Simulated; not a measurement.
Starting structure for the (332) surface of fcc La in its 1x1 cell, outermost plane spacing 0.56 Å in the ideal cut.

```xyz
19
Lattice="3.7372 0.0000 0.0000 0.0000 17.5289 0.0000 0.0000 0.0000 26.5000" Properties=species:S:1:pos:R:3 pbc="T T T"
La     1.8686    14.3418     8.1794
La     0.0000    11.1548     8.7428
La     1.8686     7.9677     9.3062
La     0.0000     4.7806     9.8696
La     1.8686     1.5935    10.4330
La     0.0000    15.9354    10.9964
La     1.8686    12.7483    11.5598
La     0.0000     9.5612    12.1232
La     1.8686     6.3742    12.6866
La     0.0000     3.1871    13.2500
La     1.8686     0.0000    13.8134
La     0.0000    14.3418    14.3768
La     1.8686    11.1548    14.9402
La     0.0000     7.9677    15.5036
La     1.8686     4.7806    16.0670
La     0.0000     1.5935    16.6304
La     1.8686    15.9354    17.1938
La     0.0000    12.7483    17.7572
La     1.8686     9.5612    18.3206
```

Method: PBE (plane waves to 420 eV, PAW).

Set-up: 19 atoms, 10.1 Å thick at the start (thin: gaps and levels are the slab's own); mesh 10x3x1; 0.1 eV smearing; dipole correction on; all atoms relaxed; held to the start's symmetry, so lower structures may exist; no spin, no spin-orbit, no U.

### Question
Which atoms move most when this structure relaxes, how far, and what energy is gained?

### Answer
the energy falls by 0.22 eV. Moves over a fifth of the largest (Å, atoms counted from 1):

| atom | Δx | Δy | Δz |
|---|---|---|---|
| La1 | 0.00 | 0.34 | 0.39 |
| La19 | 0.00 | -0.34 | -0.39 |
| La6 | 0.00 | -0.01 | 0.34 |
| La14 | 0.00 | 0.01 | -0.34 |
| La2 | 0.00 | 0.23 | 0.05 |
| La18 | 0.00 | -0.23 | -0.05 |
| La9 | 0.00 | -0.06 | -0.20 |
| La11 | 0.00 | 0.06 | 0.20 |
| La8 | 0.00 | 0.02 | -0.17 |
| La12 | 0.00 | -0.02 | 0.17 |
| La5 | 0.00 | -0.11 | 0.04 |
| La15 | 0.00 | 0.11 | -0.04 |

Path of the relaxation:

```tsv
step	E − E_final (eV)	largest force component (eV/Å)
1	0.220	0.341
2	0.061	0.144
3	0.017	0.058
4	0.005	0.038
6	0.000	0.009
7	0.000	0.002
```
